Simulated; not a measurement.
MoP: Mo interstitial (started 1.93 Å from the nearest host atom), symmetric start

The reference is an 8-atom supercell of MoP (space group P-6m2, No. 187; a = 3.2063 Å, c = 3.1738 Å) at its relaxed geometry.

Modification: a neutral Mo interstitial (started 1.93 Å from the nearest host atom), symmetric start, atoms relaxed at fixed cell.

Computed with plane-wave PAW DFT at the PBEsol level (unnamed code 420 eV), spin-orbit coupling left out. Settings: 12×12×12 k-points, 0.05 eV Fermi–Dirac smearing.

| quantity | base | changed | shift |
|---|---|---|---|
| pressure | 0.0 GPa | 57.0 GPa | +57.0 GPa |
| final site of the added atom | – | 3 P at 2.16 Å and 6 Mo at 2.44–2.83 Å | – |

Final structure:

```xyz
9
Lattice="6.4125 0.0000 0.0000 -3.2063 5.5534 0.0000 3.2063 5.5534 3.1738" Properties=species:S:1:pos:R:3 pbc="T T T"
Mo     0.0000    -0.2332    -0.2423
Mo    -1.8051     2.8933    -0.2423
Mo     3.2063     0.0000     0.0971
Mo     1.8051     2.8933    -0.2423
P      4.9765     6.3825     1.7103
P      6.4125     3.8952     1.7103
P      1.4360     6.3825     1.7103
P      3.2063     3.7023     1.3537
Mo     0.0000     1.8511     1.0218
```

The cell is small, so the values are those of an ordered compound at a high defect concentration; dilute-limit values will differ. The defect started on the symmetric site and kept its symmetry, so it may sit on a saddle. The final runs are not spin-polarised. The defect cell is not spin-polarised.
